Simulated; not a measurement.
System: CrCl₂ (Pnnm, No. 58). Method: LDA (PAW).

Run with plane-wave cutoff 520 eV, 10×6×6 k mesh (along the axes of the cell as run), Fermi–Dirac smearing 0.01 eV, spin-polarised with parallel moments, scalar-relativistic PAW data made under PBE.

Cell (measured lattice):

```yaml
crystal:
  lattice:
    - [3.48800, 0.00000, 0.00000]
    - [0.00000, 5.97400, 0.00000]
    - [0.00000, 0.00000, 6.62400]
  atoms:
    - { symbol: Cr, position: [0.00000, 0.00000, 0.00000] }
    - { symbol: Cr, position: [0.50000, 0.50000, 0.50000] }
    - { symbol: Cl, position: [0.00000, 0.27800, 0.36200] }
    - { symbol: Cl, position: [0.50000, 0.77800, 0.13800] }
    - { symbol: Cl, position: [0.50000, 0.22200, 0.86200] }
    - { symbol: Cl, position: [0.00000, 0.72200, 0.63800] }
```

**Question.** Give the computed band gap, smallest direct gap on the k points sampled, Γ–Γ gap and magnetic moment (largest site, within a sphere).

**Answer.** 
- band gap: 0.36 eV (indirect)
- smallest direct gap on the k points sampled: 0.57 eV
- Γ–Γ gap: 0.68 eV
- magnetic moment (largest site, within a sphere): 3.34 μB

Note: the magnetic order was assumed, not searched for or taken from measurement; cell and atoms aren't relaxed at this level (largest force component 0.23 eV/Å, pressure -4.0 GPa); without U or exact exchange, gaps and moments of open d shells tend to come out too small.

The run started spin-polarised and ended ferromagnetic.

Moments are spin moments.

Computed values are for the static lattice.

The program is a first-principles code.
